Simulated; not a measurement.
A 32-atom cell of S on the Ir site in fcc Ir, charge 0, off equilibrium (a step of a relaxation). Calculation: PBE, PAW (plane waves to 420 eV). 6×6×6 shifted k-points, no spin polarisation. The relaxation began from host sites. No random moves were made, so the site's symmetry is held.

```
32
Lattice="7.742 0.000 0.000 0.000 7.742 0.000 0.000 0.000 7.742" Properties=species:S:1:pos:R:3 pbc="T T T"
S      0.000     0.000     0.000
Ir     0.000     1.935     1.935
Ir     1.935     0.000     1.935
Ir     1.935     1.935     0.000
Ir     0.000     0.000     3.871
Ir     0.000     1.935     5.806
Ir     1.935     0.000     5.806
Ir     1.935     1.935     3.871
Ir     0.000     3.871     0.000
Ir     0.000     5.806     1.935
Ir     1.935     3.871     1.935
Ir     1.935     5.806     0.000
Ir     0.000     3.871     3.871
Ir     0.000     5.806     5.806
Ir     1.935     3.871     5.806
Ir     1.935     5.806     3.871
Ir     3.871     0.000     0.000
Ir     3.871     1.935     1.935
Ir     5.806     0.000     1.935
Ir     5.806     1.935     0.000
Ir     3.871     0.000     3.871
Ir     3.871     1.935     5.806
Ir     5.806     0.000     5.806
Ir     5.806     1.935     3.871
Ir     3.871     3.871     0.000
Ir     3.871     5.806     1.935
Ir     5.806     3.871     1.935
Ir     5.806     5.806     0.000
Ir     3.871     3.871     3.871
Ir     3.871     5.806     5.806
Ir     5.806     3.871     5.806
Ir     5.806     5.806     3.871
```

### Question
Which atoms (counted from 1) feel the largest forces, and how much energy is released by the end of this relaxation?

### Answer

```json
[
 {"atom": "Ir2", "Fx": "0.00", "Fy": "0.31", "Fz": "0.31", "size (eV/Å)": "0.43"},
 {"atom": "Ir3", "Fx": "0.31", "Fy": "0.00", "Fz": "0.31", "size (eV/Å)": "0.43"},
 {"atom": "Ir4", "Fx": "0.31", "Fy": "0.31", "Fz": "0.00", "size (eV/Å)": "0.43"},
 {"atom": "Ir6", "Fx": "0.00", "Fy": "0.31", "Fz": "-0.31", "size (eV/Å)": "0.43"},
 {"atom": "Ir7", "Fx": "0.31", "Fy": "0.00", "Fz": "-0.31", "size (eV/Å)": "0.43"},
 {"atom": "Ir14", "Fx": "0.00", "Fy": "-0.31", "Fz": "-0.31", "size (eV/Å)": "0.43"},
 {"atom": "Ir12", "Fx": "0.31", "Fy": "-0.31", "Fz": "0.00", "size (eV/Å)": "0.43"},
 {"atom": "Ir10", "Fx": "0.00", "Fy": "-0.31", "Fz": "0.31", "size (eV/Å)": "0.43"},
 {"atom": "Ir28", "Fx": "-0.31", "Fy": "-0.31", "Fz": "0.00", "size (eV/Å)": "0.43"},
 {"atom": "Ir23", "Fx": "-0.31", "Fy": "0.00", "Fz": "-0.31", "size (eV/Å)": "0.43"},
 {"atom": "Ir19", "Fx": "-0.31", "Fy": "0.00", "Fz": "0.31", "size (eV/Å)": "0.43"},
 {"atom": "Ir20", "Fx": "-0.31", "Fy": "0.31", "Fz": "0.00", "size (eV/Å)": "0.43"}
]
```
Relaxation lowers the energy by 0.063 eV.
